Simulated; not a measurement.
**CaSi2: response to strain**

Take CaSi₂ (space group P-3m1, No. 164) as the base.

```
CaSi2
1.0
    3.88084     0.00000     0.00000
   -1.94042     3.36091     0.00000
    0.00000     0.00000     4.92984
Ca Si
1 2
Direct
  0.00000   0.00000   0.00000
  0.66667   0.33333   0.58555
  0.33333   0.66667   0.41445
```

Cartesian axes are those of the cell as printed.

Strains are applied to the cell and any free atomic positions relax; under biaxial strain the out-of-plane vector relaxes too; under stress the whole cell relaxes.

All numbers come from r2SCAN (plane waves to 500 eV, PAW, without spin-orbit coupling).

Notes on the quantities. energy relative to the base: free energy F; pressure: mean of the normal stresses, compression positive.

```tsv
variant	space group	energy relative to the base	pressure	volume per atom
base	P-3m1 (No. 164)	0 meV/atom	0.0 GPa	21.43 Å³
biaxial strain −1.21 %, plane normal [001], relaxed out of plane	P-3m1 (No. 164)	–	1.4 GPa	21.17 Å³
biaxial strain +2.55 %, plane normal [001], relaxed out of plane	P-3m1 (No. 164)	–	-2.7 GPa	22.02 Å³
isotropic strain −2.46 %	P-3m1 (No. 164)	?	?	19.89 Å³
isotropic strain +0.53 %	P-3m1 (No. 164)	+1.2 meV/atom	-1.1 GPa	21.78 Å³
uniaxial strain ε_xx = +2.26 %	C2/m (No. 12)	+4.6 meV/atom	-1.7 GPa	21.92 Å³
uniaxial strain ε_zz = −1.81 %	P-3m1 (No. 164)	+1.5 meV/atom	0.9 GPa	21.05 Å³
uniaxial stress, 8 GPa tension along z	P-3m1 (No. 164)	+76 meV/atom	–	23.51 Å³
uniaxial stress, 3 GPa tension along z	P-3m1 (No. 164)	+8.6 meV/atom	–	22.10 Å³
```

Task: Complete the table.

Result: 
- isotropic strain −2.46 %, energy relative to the base: +27 meV/atom
- isotropic strain −2.46 %, pressure: 6.0 GPa

Without a gap, meshes like the base's 14×14×10 leave anisotropic stresses uncertain by several tenths of a GPa, and small strain energies with them. Stability under load was not tested beyond the relaxation. All final runs are without spin polarisation.

The program is a code for electronic structure.
